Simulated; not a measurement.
**CaTiO3: uniaxial strain ε_xx = +0.82 %**

Start from CaTiO3 in the cubic perovskite structure (space group Pm-3m, No. 221; a = 3.8824 Å; a model cell). Axes: x, y, z lie along the cube axes.

Now apply this change: the cell is stretched by 0.82 % along x with no lateral relaxation; the atoms relax in the strained cell.

Computed with DFT with PBE, PAW potentials and a 420 eV plane-wave cutoff, no spin-orbit coupling, earlier PAW set. Γ-centred 9×9×9 mesh, Fermi–Dirac width 0.05 eV.

Volume per atom: 11.80 Å³ (base 11.70 Å³)
Space group: P4/mmm (No. 123) (base Pm-3m (No. 221))
Energy relative to the base (free energy F): +0.8 meV/atom
Pressure (mean of the normal stresses, compression positive): -13.9 kbar (base 0.0 kbar)
Band gap: 1.86 eV (base 1.90 eV)
Gap character: indirect, A → Γ
Smallest direct gap: 2.33 eV (base 2.34 eV)
Stress (xx, yy, zz, yz, xz, xy; compression positive): (-2.61, -0.79, -0.79, 0.00, 0.00, 0.00) GPa

Cost of the whole job for the changed cell (relaxation, final SCF and bands): very roughly 50 core-seconds.

Stability against distortions was not tested. The final runs are not spin-polarised. Many cubic perovskites are stable only at high temperature; tilts and polar distortions were not tested. Labels are those of the standard path for the cell's own space group.
